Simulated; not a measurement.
# Effect of holes 2.0×10^22 cm⁻³ on MgO

Start from MgO in the rock salt structure (space group Fm-3m, No. 225; a = 4.254 Å).

Modification: 0.385 holes added to each two-atom primitive cell, a density of 2.0×10^22 cm⁻³, with a uniform compensating background at fixed cell and a 300 K Fermi–Dirac width.

Computed with PBE, no spin-orbit coupling and no spin polarisation, so a magnetic state of the holes, which is possible at such densities, was not tried. Settings: 31×31×31 k-points, 0.0259 eV Fermi–Dirac smearing.

```csv
quantity,base,changed,shift
gap between the host's bands,4.46 eV,5.19 eV,+0.73 eV
gap character,direct at Γ,direct at Γ,–
Fermi level relative to the doped band's edge (positive inside the band; to 0.05 eV),–,+0.40 eV,–
```

Carriers are added with a uniform compensating background; total energy and stress of such cells depend on the potential's zero and are not compared. The doped cell was not relaxed, and its stability was not tested.
